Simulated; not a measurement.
Start from PtS₂ in the CdI2 type structure (space group P-3m1, No. 164; layered, stacked along the Cartesian z axis).

```yaml
crystal:
  lattice:
    - [3.55229, 0.00000, 0.00000]
    - [-1.77615, 3.07638, 0.00000]
    - [0.00000, 0.00000, 5.12797]
  atoms:
    - { symbol: Pt, position: [0.00000, 0.00000, 0.00000] }
    - { symbol: S, position: [0.33333, 0.66667, 0.23907] }
    - { symbol: S, position: [0.66667, 0.33333, 0.76093] }
```

Computed with plane-wave PAW DFT at the r2SCAN+rVV10 level (unnamed code 500 eV), no spin-orbit coupling.

Base values:

| Property | Result |
|---|---|
| Band gap | 0.80 eV |
| Smallest direct gap | 1.05 eV |
| Width of the top valence band | 2.50 eV |
| Gap character | indirect, Γ → k = (0, 0.273, 0.286) in the run's primitive reciprocal basis |
| c/a ratio | 1.444 |

The change: every Pt is replaced by Sn; the structure is relaxed again.

Problem. Predict the new band gap, smallest direct gap, width of the top valence band, gap character and c/a ratio.

Solution. The band gap goes up by 0.96 eV, from 0.80 eV to 1.76 eV; the smallest direct gap increases by 1.18 eV to 2.23 eV; the width of the top valence band falls by 1.198 eV to 1.31 eV; the gap character becomes indirect, Γ → L–M (33 % along) (base: indirect, Γ → k = (0, 0.273, 0.286) in the run's primitive reciprocal basis); the c/a ratio rises by 0.186, from 1.444 to 1.630.

Spin-orbit coupling, missing from the scalar runs, can matter with Pt. No phonon test of stability was made.
